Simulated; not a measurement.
Start from TiC in the rock salt structure (space group Fm-3m, No. 225; a = 4.333 Å; relaxed with 0.1 eV smearing). Axes: x, y, z lie along the cube axes.

Method: PBE, PAW, 420 eV (no spin-orbit coupling).

Strains are applied to the cell and any free atomic positions relax; under biaxial strain the out-of-plane vector relaxes too.

One change was made to it. Results:

| quantity | base | after |
|---|---|---|
| pressure (mean of the normal stresses, compression positive) | 0.0 GPa | -8.3 GPa |
| energy relative to the base (free energy F) | 0 meV/atom | +21 meV/atom |

Task: Which of these changes matches the shifts?
A. biaxial strain +2.50 %, plane normal [001], relaxed out of plane
B. biaxial strain −1.50 %, plane normal [001], relaxed out of plane
C. biaxial strain +2.00 %, plane normal [001], relaxed out of plane

Result: A, biaxial strain +2.50 %, plane normal [001], relaxed out of plane. For comparison, the energy relative to the base in the other runs: biaxial strain +2.00 %, plane normal [001], relaxed out of plane gives +14 meV/atom; biaxial strain −1.50 %, plane normal [001], relaxed out of plane gives +8.6 meV/atom.

Stability against distortions was not tested. The final runs are not spin-polarised.
